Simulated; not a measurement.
Consider CrCuO₂ (space group R-3m, No. 166; a = 3.013 Å, c = 17.112 Å (hexagonal axes); ferromagnetic). Axes: x lies along a and z along c of the hexagonal cell.

Structures relaxed with PBE, no spin-orbit coupling.

Base:

Simulated powder pattern, Cu Kα1, λ = 1.54056 Å (kinematic, ideal powder, no thermal factors, no anomalous dispersion; the 14 strongest lines at most, above 2 %, up to 2θ = 90°):

```json
[
 {"2θ (°)": "31.34", "I/Imax (%)": "31", "hkl": "(006)"},
 {"2θ (°)": "34.75", "I/Imax (%)": "11", "hkl": "(101)"},
 {"2θ (°)": "35.96", "I/Imax (%)": "100", "hkl": "(012)"},
 {"2θ (°)": "40.46", "I/Imax (%)": "37", "hkl": "(104)"},
 {"2θ (°)": "55.51", "I/Imax (%)": "31", "hkl": "(018)"},
 {"2θ (°)": "61.51", "I/Imax (%)": "25", "hkl": "(110)"},
 {"2θ (°)": "65.14", "I/Imax (%)": "19", "hkl": "(1 0 10)"},
 {"2θ (°)": "65.39", "I/Imax (%)": "3.9", "hkl": "(0 0 12)"},
 {"2θ (°)": "70.66", "I/Imax (%)": "16", "hkl": "(116)"},
 {"2θ (°)": "73.35", "I/Imax (%)": "10", "hkl": "(202)"},
 {"2θ (°)": "76.24", "I/Imax (%)": "5.3", "hkl": "(024)"},
 {"2θ (°)": "87.52", "I/Imax (%)": "7.2", "hkl": "(208)"},
 {"2θ (°)": "88.20", "I/Imax (%)": "3.5", "hkl": "(0 1 14)"}
]
```

Now apply this change: a pure shear with ε_xy = ε_yx = -0.0206, atoms relaxed at fixed cell.

After the change:

Simulated powder pattern, Cu Kα1, λ = 1.54056 Å (kinematic, ideal powder, no thermal factors, no anomalous dispersion; the 14 strongest lines at most, above 2 %, up to 2θ = 90°):

| 2θ (°) | I/Imax (%) | hkl |
|---|---|---|
| 31.34 | 89 | (006) |
| 35.37 | 100 | (1 -1 2) |
| 35.98 | 97 | (012) |
| 36.58 | 94 | (1 0 -2) |
| 39.93 | 37 | (-1 1 4) |
| 40.48 | 36 | (0 1 -4) |
| 41.03 | 34 | (104) |
| 55.09 | 31 | (1 -1 8) |
| 55.52 | 30 | (018) |
| 55.95 | 29 | (1 0 -8) |
| 60.33 | 26 | (1 -2 0) |
| 61.55 | 24 | (2 -1 0) |
| 62.76 | 22 | (110) |
| 64.76 | 19 | (-1 1 10) |

The indices refer to the base's conventional cell; one index is shown for lines that coincide. The space group is now P-1 (No. 2).

The cells carry an imposed strain or load. Whether these cells are dynamically stable was not tested. No Hubbard U is applied and the magnetic state is the run's own (CrCuO2 ferromagnetic); small cells can't hold the antiferromagnetic order that many such compounds have, so gaps and moments can be off.
